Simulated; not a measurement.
(Ru,W): RuW

A 16-atom cell of (Ru,W) started in the hexagonal close-packed structure, site fractions Ru 0.500, W 0.500, short-range order 0.00 in the first shell of the mixed sites before relaxation (0 is random, a negative value favours unlike neighbours), space group P1 at the end. Relaxation changed some of the neighbours, so the bond counts below show slightly more unlike pairs than a random arrangement.

The mixing enthalpy is taken against end members started in the hexagonal close-packed type and relaxed in the same kind of cell and on the same mesh. Ru stayed hexagonal close-packed, but W left that structure for a lower-lying orthorhombic one (Cmcm), which is not its stable body-centred cubic form. The mixing enthalpy and the departure from Vegard's line refer to this distorted W.

The numbers are results of r2SCAN (plane waves to 500 eV, PAW), not measurements. No spin–orbit coupling; the runs are not spin-polarised; with elements this heavy it can move edges by tenths of an eV. Its k-point mesh 6×6×6, Fermi–Dirac width 0.05 eV.

- volume per atom: 14.76 Å³
- Ru–W bonds: 2.738 Å on average, from 2.586 to 2.968 (50)
- Ru–Ru bonds: 2.738 Å on average, from 2.644 to 2.808 (23)
- mixing enthalpy per site of the mixed sublattice: -138 meV
- departure of the mean lattice parameter from Vegard's line: -0.2 %

```
CELL_PARAMETERS angstrom
     -0.02608    -4.72755    -4.46317
     -0.03724     4.80397    -4.53099
      5.54268    -0.07317     4.53049
ATOMIC_POSITIONS crystal
  Ru 0.46939 0.39404 0.12226
  W  0.10982 0.53722 0.87424
  Ru 0.59636 0.01918 0.87827
  W  0.23278 0.15596 0.62717
  W  0.35155 0.76641 0.38178
  Ru 0.85649 0.27096 0.37409
  Ru 0.98402 0.89897 0.12843
  Ru 0.73073 0.64620 0.62368
  W  0.65190 0.22650 0.61897
  Ru 0.27122 0.35440 0.37590
  W  0.77038 0.84796 0.37119
  Ru 0.40171 0.98555 0.12448
  W  0.53274 0.62329 0.86796
  W  0.01718 0.08664 0.88454
  Ru 0.14180 0.72413 0.62237
  W  0.88193 0.46258 0.12468
```
